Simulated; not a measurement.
**Mg2Ge, pressure series**

The reference is Mg2Ge in the anti-fluorite structure (space group Fm-3m, No. 225; a = 6.367 Å).

Cell and atoms are relaxed at each pressure.

The values are results of plane-wave PAW DFT at the r2SCAN level (unnamed code 500 eV), no SOC, not measurements.

Candidates:
(a) pressure 0.7 GPa
(b) pressure 0.3 GPa
(c) pressure 1.5 GPa

For the base:

| Quantity | Result |
|---|---|
| Smallest direct gap | 1.67 eV |

Problem. Order them by smallest direct gap, highest first.

Solution. (c) pressure 1.5 GPa (1.82 eV), (a) pressure 0.7 GPa (1.74 eV), (b) pressure 0.3 GPa (1.70 eV)

Load acts through the strain it causes; cell and atoms are relaxed under it. No phonon test of stability was made.
